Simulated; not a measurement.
BAs, element substitutions

Take BAs in the zinc blende structure (space group F-43m, No. 216; a = 4.8093 Å) as the base.

Each row replaces one element on all its sites; cell and atoms are relaxed.

The values are results of PBE, no SOC, not measurements.

Before the change:

| Quantity | Result |
|---|---|
| Volume per atom | 13.90 Å³ |

Task: The aim is a volume per atom between 16.94 Å³ and 17.91 Å³. Which of these changes reaches it?
A) B → Li
B) As → Ga
C) As → P
D) B → Be

Result: D, B → Be. It gives 17.32 Å³; As → Ga gives 15.09 Å³; As → P gives 11.76 Å³; B → Li gives 23.36 Å³. Changes not listed may reach it too

Whether these cells are dynamically stable was not tested. As relaxed here, GaB, BeAs and LiAs are hypothetical phases, not in the database extracts checked. The final runs are not spin-polarised. An odd electron count without spin: BeAs.
